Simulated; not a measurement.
# Several settings converged on Sn (Im-3m, 1 atom in the cell)

```
Sn
1.0
   -1.88897     1.88897     1.88897
    1.88897    -1.88897     1.88897
    1.88897     1.88897    -1.88897
Sn
1
Direct
  0.00000   0.00000   0.00000
```

Base method: LDA (PW92), default PAW files made with PBE (plane waves).

Base settings: basis.ecutwfc = 420 eV; kpoints.mp_grid.grid = 12 12 12; hamiltonian.xc = lda; hamiltonian.pseudopotentials = {kind: paw} (the program's default PAW files); scf.occupations.method = gaussian; scf.occupations.width = 0.1 eV.

The count of work is k-points × plane waves × bands × iterations; it is no time. 

**The width of Fermi-Dirac smearing**

In this ladder: kpoints.mp_grid.grid = 20 20 20; scf.occupations.method = fermi_dirac.

Narrow widths need finer meshes than wide ones, so the last steps can hold mesh noise.

Only quantities that move along the ladder and can be compared are tabulated; pressure and forces are left out, as mesh noise rules them at narrow widths.

```tsv
scf.occupations.width	free energy less the last step's (meV/atom)	energy extrapolated to zero width less the last step's (meV/atom)
1 eV	-928.39	-22.21
0.5 eV	-236.30	-4.39
0.3 eV	-85.07	-2.15
0.2 eV	-37.20	-1.56
0.1 eV	-7.94	-0.69
0.05 eV	0.00	0.00
```

Widest scf.occupations.width that holds the free energy within 5 meV/atom: not settled: the last two steps still differ by 7.9 meV/atom, over half the tolerance, so the ladder does not show it.

State of the energy extrapolated to zero width at the end of the ladder: still drifting one way, by 1.6 meV/atom over the last two steps, so the last step is no safe reference.

The extrapolation to zero width removes most of the smearing's effect on the energy.

**The width of Methfessel-Paxton smearing**

In this ladder: kpoints.mp_grid.grid = 20 20 20; scf.occupations.method = methfessel_paxton.

Narrow widths need finer meshes than wide ones, so the last steps can hold mesh noise.

Only quantities that move along the ladder and can be compared are tabulated; pressure and forces are left out, as mesh noise rules them at narrow widths.

```tsv
scf.occupations.width	free energy less the last step's (meV/atom)
1 eV	-3.29
0.5 eV	-1.98
0.3 eV	-1.46
0.2 eV	-0.78
0.1 eV	-0.27
0.05 eV	0.00
```

Widest scf.occupations.width that holds the free energy within 1 meV/atom of the last step, with all finer ones: 0.2 eV; the step before is off by 1.5 meV/atom.

**The mesh under tetrahedron occupations**

In this ladder: scf.occupations.method = tetrahedron; scf.occupations.width = default.

Only quantities that move along the ladder and can be compared are tabulated.

```tsv
kpoints.mp_grid.grid	free energy less the last step's (meV/atom)	pressure (GPa)	count of work / last
5 5 5	27.08	-1.35	0.017
6 6 6	1.06	-1.93	0.024
8 8 8	-7.32	-2.57	0.043
10 10 10	3.04	-2.64	0.069
12 12 12	0.50	-2.74	0.11
15 15 15	0.67	-2.82	0.18
18 18 18	-0.20	-2.87	0.29
23 23 23	0.00	-2.91	0.54
29 29 29	0.00	-2.93	1.0
```

Coarsest kpoints.mp_grid.grid that holds the free energy within 5 meV/atom of the last step, with all finer ones: 10 10 10, at 0.069 of the last step's count of work; the step before is off by 7.3 meV/atom.

Coarsest kpoints.mp_grid.grid that holds the pressure within 0.5 GPa of the last step, with all finer ones: 8 8 8, at 0.043 of the last step's count of work; the step before is off by 1.0 GPa.

On the base run: the starting cell comes from a database of computed structures (which also holds hypothetical and non-ambient phases and stackings), without a prior relaxation at this level. Its lattice was rescaled by up to half a per cent. In the base run, with a pressure of about -3 GPa the cell is away from its equilibrium volume at this level. The program's pressure includes its estimate of the finite-basis (Pulay) stress.

Left out of this page: 4 runs of the series outside the window shown, repeating another row's setting, or not comparable.

Keys are those of the program.
